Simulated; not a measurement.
Defect: O vacancy in theta Al2O3, charge state +2. All values below come from PBE, PAW (plane waves to 420 eV).

Cell of 120 host sites held at the relaxed PBE lattice; the Γ point alone; Fermi-Dirac width 0.01 eV, spin-restricted; finite-size errors left in. No zero-point or tunnelling terms. The host's phase is taken as given; its stability against other phases was not computed. The charge state is imposed; whether it is stable for some Fermi level was not computed. Forms of the defect that were not tried may lie lower.

Barriers: single points on a 2×2×2 k-point mesh shifted by half a step at the bands' geometries (they differ from the bands' own by up to 0.05 eV, and are uncertain by about as much).

The step: a nearby O atom hops onto the vacant site (strongly reconstructed ends). Atoms about the jump, Cartesian Å from the middle of the jump, before and after:

```json
[
 {"atom": "O1", "x0": "0.74", "y0": "0.69", "z0": "0.84", "x1": "-0.74", "y1": "-0.69", "z1": "-0.84"},
 {"atom": "Al2", "x0": "-1.11", "y0": "0.92", "z0": "0.47", "x1": "-1.28", "y1": "0.73", "z1": "0.21"},
 {"atom": "Al3", "x0": "2.11", "y0": "0.74", "z0": "-0.38", "x1": "2.98", "y1": "0.73", "z1": "-0.90"},
 {"atom": "O4", "x0": "-1.24", "y0": "-0.73", "z0": "1.50", "x1": "-1.15", "y1": "-0.65", "z1": "1.64"},
 {"atom": "O5", "x0": "-0.75", "y0": "2.18", "z0": "-0.83", "x1": "-0.74", "y1": "2.16", "z1": "-0.84"},
 {"atom": "O6", "x0": "1.66", "y0": "0.72", "z0": "-2.09", "x1": "1.77", "y1": "0.73", "z1": "-2.14"},
 {"atom": "Al7", "x0": "-1.60", "y0": "-0.73", "z0": "-3.70", "x1": "-1.13", "y1": "-0.73", "z1": "-2.59"},
 {"atom": "Al8", "x0": "-1.11", "y0": "-2.39", "z0": "0.47", "x1": "-1.06", "y1": "-2.21", "z1": "0.26"},
 {"atom": "O9", "x0": "0.74", "y0": "-2.16", "z0": "0.84", "x1": "0.77", "y1": "-2.18", "z1": "0.95"},
 {"atom": "Al10", "x0": "2.11", "y0": "-2.21", "z0": "-0.38", "x1": "2.07", "y1": "-2.19", "z1": "-0.33"},
 {"atom": "O11", "x0": "3.03", "y0": "-0.73", "z0": "-0.07", "x1": "3.04", "y1": "-0.76", "z1": "0.00"},
 {"atom": "O12", "x0": "1.66", "y0": "-2.19", "z0": "-2.09", "x1": "1.69", "y1": "-2.18", "z1": "-2.06"},
 {"atom": "Al13", "x0": "0.69", "y0": "-0.73", "z0": "2.25", "x1": "0.60", "y1": "-0.89", "z1": "2.44"},
 {"atom": "O14", "x0": "-2.86", "y0": "0.73", "z0": "-0.09", "x1": "-3.04", "y1": "0.73", "z1": "-0.08"},
 {"atom": "O15", "x0": "-2.12", "y0": "0.72", "z0": "-2.86", "x1": "-2.09", "y1": "0.73", "z1": "-2.87"},
 {"atom": "O16", "x0": "-1.22", "y0": "2.25", "z0": "1.72", "x1": "-1.15", "y1": "2.12", "z1": "1.64"},
 {"atom": "Al17", "x0": "-1.14", "y0": "2.17", "z0": "-2.57", "x1": "-1.13", "y1": "2.20", "z1": "-2.59"},
 {"atom": "O18", "x0": "3.02", "y0": "2.21", "z0": "-0.06", "x1": "3.04", "y1": "2.23", "z1": "0.00"},
 {"atom": "Al19", "x0": "1.99", "y0": "-0.73", "z0": "-3.23", "x1": "2.00", "y1": "-0.75", "z1": "-3.27"},
 {"atom": "O20", "x0": "0.16", "y0": "-0.73", "z0": "-3.99", "x1": "0.16", "y1": "-0.73", "z1": "-3.86"},
 {"atom": "O21", "x0": "-0.75", "y0": "-3.65", "z0": "-0.83", "x1": "-0.73", "y1": "-3.68", "z1": "-0.87"},
 {"atom": "O22", "x0": "-2.86", "y0": "-2.19", "z0": "-0.09", "x1": "-2.92", "y1": "-2.19", "z1": "-0.06"},
 {"atom": "O23", "x0": "-2.12", "y0": "-2.19", "z0": "-2.86", "x1": "-2.09", "y1": "-2.19", "z1": "-2.86"},
 {"atom": "O24", "x0": "0.33", "y0": "0.72", "z0": "3.39", "x1": "0.39", "y1": "0.73", "z1": "3.33"},
 {"atom": "Al25", "x0": "0.67", "y0": "2.23", "z0": "2.34", "x1": "0.60", "y1": "2.35", "z1": "2.44"},
 {"atom": "O26", "x0": "2.53", "y0": "-0.73", "z0": "2.60", "x1": "2.45", "y1": "-0.75", "z1": "2.59"}
]
```

Task: Predict the transition state.

Result: 
| atom | x | y | z |
|---|---|---|---|
| O1 | 0.13 | -0.11 | -0.47 |
| Al2 | -1.17 | 0.88 | 0.27 |
| Al3 | 1.91 | 0.56 | -0.63 |
| O4 | -1.19 | -0.74 | 1.65 |
| O5 | -0.74 | 2.33 | -0.85 |
| O6 | 1.77 | 0.74 | -2.33 |
| Al7 | -1.04 | -0.64 | -2.75 |
| Al8 | -1.08 | -2.30 | 0.50 |
| O9 | 0.77 | -2.26 | 1.01 |
| Al10 | 2.03 | -2.26 | -0.35 |
| O11 | 2.94 | -0.77 | -0.07 |
| O12 | 1.64 | -2.18 | -2.09 |
| Al13 | 0.61 | -0.90 | 2.43 |
| O14 | -2.92 | 0.75 | -0.10 |
| O15 | -2.02 | 0.78 | -2.79 |
| O16 | -1.14 | 2.14 | 1.67 |
| Al17 | -1.09 | 2.29 | -2.60 |
| O18 | 2.80 | 2.02 | -0.05 |
| Al19 | 2.07 | -0.76 | -3.34 |
| O20 | 0.22 | -0.72 | -3.95 |
| O21 | -0.71 | -3.59 | -0.80 |
| O22 | -2.85 | -2.14 | -0.06 |
| O23 | -1.99 | -2.09 | -2.76 |
| O24 | 0.40 | 0.73 | 3.30 |
| Al25 | 0.63 | 2.37 | 2.46 |
| O26 | 2.46 | -0.75 | 2.59 |
It lies 2.19 eV above the start and 2.13 eV above the end. The saddle point's order was not checked.
